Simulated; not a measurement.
Cost and result by functional for the adsorption energy of CO on the 1x1 (0001) surface of corundum (cut with top plane Al), one in a 1x1 cell, started at the site 'bridge O-O (span 2.6 Å)', in the program (plane waves, PAW). Single points on the PBE structure, on one kind of machine; costs are rough ratios of the slab run's core time (references not counted) to the cheapest single point. r2SCAN's cost holds its higher cutoff (500 against 420 eV). Differences are taken against HSE06 for comparison alone: no measured value is at hand, so the table doesn't rank accuracy. HSE06 ran on a coarser k-mesh, which lowers its cost and may carry part of its shift.

Host crystal: corundum, with a band gap (PBE, scalar-relativistic without spin-orbit coupling).

Set-up: 22 atoms, 6.7 Å thick at the start under the adsorbate (thin: gaps and levels are the slab's own); mesh 6x6x1; 0.01 eV smearing; dipole correction on; 9 atoms held, the rest relaxed; no symmetry held; no spin, no spin-orbit, no U, no dispersion correction. At the end it is bonded to Al. In PBE it is, or lies within 0.03 eV of, the lowest of the starts that converged. These notes are the PBE run's. Adsorption energies are against CO(g). A negative adsorption energy means that the adsorbate is more stable on the surface than in its reference.

```json
[
 {"functional": "RPBE", "relative cost": "1", "adsorption energy (eV)": "-0.29", "less HSE06 (eV)": "0.10"},
 {"functional": "r2SCAN", "relative cost": "2", "adsorption energy (eV)": "-0.52", "less HSE06 (eV)": "-0.13"},
 {"functional": "HSE06", "relative cost": "10", "adsorption energy (eV)": "-0.39", "less HSE06 (eV)": "0.00"},
 {"functional": "PBE (the relaxed run's value)", "relative cost": "–", "adsorption energy (eV)": "-0.44", "less HSE06 (eV)": "-0.05"}
]
```

The values span 0.23 eV, while the single points' costs differ by a factor of roughly 10. Differences are of unrounded values.

The program is an electronic-structure code.
